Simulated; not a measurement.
Take InSb in the zinc blende structure (space group F-43m, No. 216; a = 6.556 Å) as the base. Axes: x, y, z lie along the cube axes.

Structures relaxed with r2SCAN (PAW; 500 eV plane waves; scalar-relativistic without spin-orbit coupling).

Base:

Simulated powder pattern, Cu Kα1, λ = 1.54056 Å (kinematic, ideal powder, no thermal factors, no anomalous dispersion; the 8 strongest lines at most, above 2 %, up to 2θ = 90°):

```
2θ (°)  I/Imax (%)    hkl
------  ----------  -----
23.48          100  (111)
38.82           80  (220)
45.87           49  (311)
56.06           13  (400)
61.61           20  (331)
70.28           27  (422)
75.25           15  (511)
88.07           15  (531)
```

It is then changed as follows: the cell is stretched by 2.00 % along z with no lateral relaxation, atoms relaxed at fixed cell.

Problem. How do the reflections move or split?

Solution. 
Simulated powder pattern, Cu Kα1, λ = 1.54056 Å (kinematic, ideal powder, no thermal factors, no anomalous dispersion; the 8 strongest lines at most, above 2 %, up to 2θ = 90°):

| 2θ (°) | d (Å) | I/Imax (%) | hkl |
|---|---|---|---|
| 23.33 | 3.810 | 100 | (111) |
| 38.42 | 2.341 | 54 | (220) |
| 38.82 | 2.318 | 26 | (202) |
| 45.09 | 2.009 | 17 | (131) |
| 45.78 | 1.980 | 33 | (311) |
| 60.98 | 1.518 | 14 | (331) |
| 69.23 | 1.356 | 9.2 | (242) |
| 70.02 | 1.343 | 18 | (422) |

The indices refer to the base's conventional cell and are written here in the axis order x, z, y, so that the second index belongs to the stretched axis z; one index is shown for lines that coincide. The space group is now I-4m2 (No. 119).

The changed cell carries an imposed strain; the base is relaxed. Whether the strained cell is dynamically stable was not tested. The final runs are not spin-polarised.
